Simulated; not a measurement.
## A short convergence ladder for MnS (P6_3mc, 4 atoms in the cell)

```yaml
crystal:
  lattice:
    - [3.97335, 0.00000, 0.00000]
    - [-1.98667, 3.44102, 0.00000]
    - [0.00000, 0.00000, 6.37424]
  atoms:
    - { symbol: Mn, position: [0.33333, 0.66667, 0.99884], spin: 4.0 }
    - { symbol: Mn, position: [0.66667, 0.33333, 0.49886], spin: 4.0 }
    - { symbol: S, position: [0.66667, 0.33333, 0.12615] }
    - { symbol: S, position: [0.33333, 0.66667, 0.62614] }
```
(The spins are starting values, not results.)

Base method: LDA (PW92), default PAW files made with PBE (plane waves).

Base settings: basis.ecutwfc = 420 eV; kpoints.mp_grid.grid = 8 8 4; hamiltonian.xc = lda; hamiltonian.pseudopotentials = {kind: paw} (the program's default PAW files); magnetization.spin_polarized = true; scf.occupations.method = fermi_dirac; scf.occupations.width = 0.1 eV.

Core times come from one kind of shared machine, to one figure; runs under 30 s give none.

**The force threshold of a relaxation**

On MnS (P3m1, 4 atoms in the cell): one atom moved by 0.15 angstrom.

In this ladder: relax = atoms.

The mesh stays at the base's, so the ladder's end is converged at best in this setting alone.

Only quantities that move along the ladder and can be compared are tabulated.

| relax.f_tol | largest force left (eV/Å) | relaxation steps | core time / last (rough) |
|---|---|---|---|
| 0.2 eV/Å | 0.0075 | 5 | 0.8 |
| 0.1 eV/Å | 0.0082 | 5 | 0.7 |
| 0.05 eV/Å | 0.0086 | 5 | 0.7 |
| 0.03 eV/Å | 0.0089 | 5 | 0.7 |
| 0.02 eV/Å | 0.0090 | 5 | 0.7 |
| 0.01 eV/Å | 0.0091 | 5 | 0.7 |
| 0.005 eV/Å | 0.0009 | 6 | 0.8 |
| 0.002 eV/Å | 0.0009 | 6 | 0.9 |
| 0.001 eV/Å | 0.0001 | 7 | 1 |

Coarsest relax.f_tol that holds the largest force left within 0.005 eV/Å of the last step, with all finer ones: 0.005 eV/Å; the step before is off by 0.0091 eV/Å.

On the base run: the starting cell comes from a database of computed structures (which also holds hypothetical and non-ambient phases and stackings), without a prior relaxation at this level. Its lattice was rescaled by up to half a per cent. The magnetic order is the one reached from the typed start; others were not searched systematically. The program warned that a starting moment was not kept. In the base run, with a pressure of about -7 GPa the cell is away from its equilibrium volume at this level.

Keys are those of the program.
